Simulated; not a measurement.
## CdSe: point defects

The reference is a 16-atom supercell of CdSe in the zinc blende structure (space group F-43m, No. 216; a = 6.196 Å) at its relaxed geometry.

One neutral defect a cell, atoms relaxed at fixed cell.

The values are results of DFT with PBE, PAW potentials and a 420 eV plane-wave cutoff, no spin-orbit coupling, not measurements.

```csv
variant,pressure,largest displacement of a host atom from its site in the perfect cell
perfect supercell,0.0 GPa,–
Ru on a Se site (arrangement A),0.5 GPa,0.05 Å
Ge on a Se site,0.1 GPa,0.03 Å
"Ru on a Se site, symmetric start (arrangement B)",0.5 GPa,0.03 Å
```

Other magnetic orders, which the real material may have, were not ruled out. In so small a cell the defect repeats every few ångströms: this is an ordered compound, not a dilute defect. The mesh was chosen for an insulator and is coarse for the gapless case. Defects with a symmetric start kept the site's symmetry and may sit on a saddle; the others started slightly shaken.
